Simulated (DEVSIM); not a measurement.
Structure: TiN/SiO2/p-GaAs capacitor, at 400 K.

| layer (left to right) | material | thickness (nm) | Na (cm⁻³) |
|---|---|---|---|
| 1 | SiO2 | 2.70 | - |
| 2 | GaAs | 660 | 9.5e17 |

Metal gate on the left, work function 4.7 eV. Fixed charge at the semiconductor interface 0 cm⁻² (in units of +e); interface traps 1e10 cm⁻² eV⁻¹, uniform in energy, neutral level at 0.7 of the gap above the valence band.

The device is made up for the run: typed textbook-type constants, with dimensions and the other settings drawn at random. Values at 300 K; Nc and Nv go as T^1.5, mobilities as T to minus their exponent, the gap by Varshni's rule with the affinity fixed.

| parameter | SiO2 | GaAs |
|---|---|---|
| gap (eV) | 9 | 1.424 |
| affinity (eV) | 0.9 | 4.07 |
| permittivity | 3.9 | 12.9 |
| Nc (cm⁻³) | - | 4.7e17 |
| Nv (cm⁻³) | - | 9e18 |
| Varshni α (eV/K) | - | 0.000541 |
| Varshni β (K) | - | 204 |

DEVSIM, 1D Poisson equation in equilibrium, Boltzmann statistics, complete ionisation; no quantum confinement or tunnelling. Metal contacts follow the ideal Schottky-Mott rule: no Fermi-level pinning, no interface dipoles.

Problem. Tabulate band edges, carrier densities and field at 0.4 V on the gate.

Solution. Energies count from the Fermi level of the right contact; mesh points crowd at the junctions.

```csv
x (μm),Ec (eV),Ev (eV),n (cm⁻³),p (cm⁻³),field (V/cm)
0.000,3.400,-5.600,< 1e2,< 1e2,1400000
0.0007013,3.497,-5.503,< 1e2,< 1e2,1400000
0.001484,3.604,-5.396,< 1e2,< 1e2,1400000
0.002218,3.705,-5.295,< 1e2,< 1e2,1400000
0.003224,0.622,-0.755,1.1e10,4.2e9,410000
0.004637,0.678,-0.699,2.1e9,2.2e10,390000
0.007042,0.768,-0.609,1.5e8,3.0e11,360000
0.01351,0.972,-0.405,400000,1.1e14,270000
0.02353,1.179,-0.199,1000,4.3e16,140000
0.04060,1.279,-0.098,< 1e2,8.0e17,12000
0.07329,1.285,-0.092,< 1e2,9.5e17,21
0.1576,1.285,-0.092,< 1e2,9.5e17,≈ 0
0.2787,1.285,-0.092,< 1e2,9.5e17,≈ 0
0.4355,1.285,-0.092,< 1e2,9.5e17,≈ 0
0.5623,1.285,-0.092,< 1e2,9.5e17,≈ 0
0.6067,1.285,-0.092,< 1e2,9.5e17,≈ 0
0.6317,1.285,-0.092,< 1e2,9.5e17,≈ 0
0.6463,1.285,-0.092,< 1e2,9.5e17,≈ 0
0.6558,1.285,-0.092,< 1e2,9.5e17,≈ 0
0.6593,1.285,-0.092,< 1e2,9.5e17,≈ 0
0.6614,1.285,-0.092,< 1e2,9.5e17,≈ 0
0.6627,1.285,-0.092,< 1e2,9.5e17,≈ 0
```
